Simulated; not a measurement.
Where the default PAW files enter, the runs use the earlier of the program's two default sets.

By PBEsol, the system below comes out a metal.

Without scattering a metal conducts by its projected Fermi surface.

Input:

```
Na
1.0
    3.64428     0.00000     0.00000
   -1.21476     3.43586     0.00000
    1.21476     1.71793     2.97554
Na
1
Cartesian
  0.00000   0.00000   0.00000
```

Space group of this cell: Im-3m, bcc (W type). The cell is taken as given.

The current flows along the normal of the first two printed cell vectors, the (110) plane of the conventional cell. No spin-orbit coupling; the value is a mean over 0.1 eV about the Fermi level.

Problem. State the ballistic conductance per area according to PBEsol.

Solution. 0.52 × 10¹⁵ S/m² for both spins.
